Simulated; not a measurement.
# Mo on a Co site (surface) in a 3x3 cell of the 1x1 (0001) surface of hcp Co, ferromagnetic

Level of theory: PBE (plane waves to 420 eV, PAW).

Model: 36-atom slab, 6.0 Å thick at the start (thin: gaps and levels are the slab's own), 5x5x1 mesh, Fermi-Dirac 0.1 eV, dipole correction, 9 atoms held, the rest relaxed; held to the start's symmetry, so lower structures may exist; spin-polarised, no spin-orbit, no U.

```
Item                                                                                   Result
----------------------------------------------------------------------------------  ---------
formation energy against hcp Co, ferromagnetic, bcc Mo                                791 meV
work function of the top face                                                         4.97 eV
change of the work function                                                         -0.003 eV
change of the step from the bottom to the top vacuum level, against the clean slab  -0.004 eV
energy released by relaxation                                                        0.082 eV
magnetic moment of the cell                                                          55.88 μB
largest move, the Mo atom's                                                            0.05 Å
```
